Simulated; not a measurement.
Converging the plane-wave cutoff: NiSi2 (I4mm, 3 atoms in the cell)

```yaml
crystal:
  lattice:
    - [0.00000, 2.69688, 2.69688]
    - [2.69688, 0.00000, 2.69688]
    - [2.69688, 2.69688, 0.00000]
  atoms:
    - { symbol: Si, position: [0.25000, 0.25000, 0.25000] }
    - { symbol: Si, position: [0.75000, 0.75000, 0.75000] }
    - { symbol: Ni, position: [0.00927, 0.00927, 0.99073] }
```

Level of theory: PBE (plane waves, PAW).

Base settings: basis.ecutwfc = 420 eV; kpoints.mp_grid.grid = 11 11 11; hamiltonian.xc = pbe; hamiltonian.pseudopotentials = {kind: paw} (the program's default PAW files); scf.occupations.method = gaussian; scf.occupations.width = 0.1 eV.

The second cell is the first with its lattice scaled by 0.98.

The mesh stays at the base's, so the ladder's end is converged at best in this setting alone.

The first pressure column holds the program's estimate of the finite-basis (Pulay) stress, which hides part of the cutoff error; the other is without it.

Only quantities that move along the ladder and can be compared are tabulated.

The count of work is k-points × plane waves × bands × iterations; it is no time. 

The starting cell has typed, rounded lattice constants, without a prior relaxation at this level. Its lattice was rescaled by up to half a per cent. One atom was moved a little off its site on purpose. Spin polarisation is off. In the base run, with a pressure of about 5 GPa the cell is away from its equilibrium volume at this level.

| basis.ecutwfc | free energy less the last step's (meV/atom) | energy of the compressed cell less the first (meV/atom) | pressure (GPa) | pressure without the Pulay estimate (GPa) | largest difference of a force vector from the last step's (eV/Å) | count of work / last |
|---|---|---|---|---|---|---|
| 145 eV | 36641.79 | -112.87 | 35.52 | -1564.69 | 0.094 | 0.11 |
| 170 eV | 14698.63 | 2.24 | 18.26 | -710.39 | 0.151 | 0.11 |
| 190 eV | 7290.13 | 34.35 | 3.10 | -386.69 | 0.200 | 0.10 |
| 210 eV | 3659.23 | 34.82 | 7.24 | -211.39 | 0.086 | 0.100 |
| 230 eV | 1825.64 | 54.04 | 6.29 | -114.35 | 0.004 | 0.13 |
| 250 eV | 887.40 | 58.09 | 7.31 | -59.85 | 0.022 | 0.12 |
| 295 eV | 152.17 | 51.90 | 4.98 | -10.07 | 0.014 | 0.16 |
| 335 eV | 24.78 | 49.83 | 4.89 | 1.52 | 0.002 | 0.19 |
| 380 eV | 2.83 | 48.51 | 4.63 | 4.28 | 0.000 | 0.23 |
| 420 eV | 1.06 | 48.31 | 4.59 | 4.54 | 0.000 | 0.26 |
| 460 eV | 0.69 | 48.27 | 4.58 | 4.55 | 0.000 | 0.31 |
| 505 eV | 0.43 | 48.27 | 4.58 | 4.56 | 0.000 | 0.34 |
| 565 eV | 0.29 | 48.26 | 4.58 | 4.57 | 0.000 | 0.44 |
| 630 eV | 0.20 | 48.26 | 4.58 | 4.57 | 0.000 | 0.50 |
| 735 eV | 0.08 | 48.26 | 4.58 | 4.57 | 0.000 | 0.73 |
| 840 eV | 0.03 | 48.26 | 4.58 | 4.57 | 0.000 | 0.85 |
| 1010 eV | 0.00 | 48.25 | 4.58 | 4.58 | 0.000 | 1.0 |

Coarsest basis.ecutwfc that holds the pressure within 0.2 GPa of the last step, with all finer ones: 380 eV, at 0.23 of the last step's count of work; the step before is off by 0.31 GPa.

Coarsest basis.ecutwfc that holds the energy of the compressed cell less the first within 2 meV/atom of the last step, with all finer ones: 335 eV, at 0.19 of the last step's count of work; the step before is off by 3.6 meV/atom.

Coarsest basis.ecutwfc that holds the forces within 0.005 eV/Å of the last step, with all finer ones: 335 eV, at 0.19 of the last step's count of work; the step before is off by 0.014 eV/Å.

The energy difference between the two cells stays within 1 meV/atom of the last step's from 380 eV on, the total only from 460 eV on: much of the error is common to both cells and cancels.

Two neighbours can agree and both be off: 190 eV and 210 eV differ by 0.48 meV/atom in the energy of the compressed cell less the first, yet lie about 13 meV/atom from the last step.

At the lowest cutoff the pressure without the Pulay estimate lies 1570 GPa under the last step's, the usual sign of Pulay stress in an incomplete plane-wave basis.

Keys are those of the program.
